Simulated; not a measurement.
## Point defect Cu vacancy + Au on the Cu site (V_Cu+Au_Cu) in fcc Cu

Level of theory: PBE, PAW (plane waves to 420 eV). Set-up: 32-site cell; 6×6×6 shifted k-points; start: the Cu site; Cu 2.57 Å away; no spin–orbit coupling; no Hubbard U; energies good to tenths of an eV; the relaxation kept the symmetry of the starting site; relaxed from one start, so a lower configuration may exist.

Neighbours after relaxation, in Å: of the emptied site: Au 2.45, Cu 2.53, Cu 2.53, Cu 2.54, Cu 2.54, Cu 2.54, Cu 2.54, Cu 2.54 (the shell may go on); of the Au atom: Cu 2.58, Cu 2.58, Cu 2.58, Cu 2.58, Cu 2.62, Cu 2.62, Cu 2.66, Cu 2.66 (the shell may go on).

Formation energies E_f are those of the neutral cell. Chemical conditions: host crystal and elements as references (Δμ(Cu) = 0.00 eV, Δμ(Au) = 0.00 eV; Au taken from its element, since no compound that bounds it was computed at this level; only phases computed here count, gases as isolated molecules at 0 K). Reference phases: Au: fcc Au, Cu: fcc Cu.

The name describes the start; the neighbours show where the atoms ended.

| charge | moment (μB) | point group | largest move off a lattice site (Å) | E_f, host crystal and elements as references (eV) |
|---|---|---|---|---|
| 0 | not spin-polarised | C2v | 0.12 | 0.96 |

Point groups are those of the whole cell at tolerances of 0.03 and 0.1 Å ("near" where only the looser one holds); none is given for unsettled states.

All states together cost about 60 core-minutes (a rough figure).
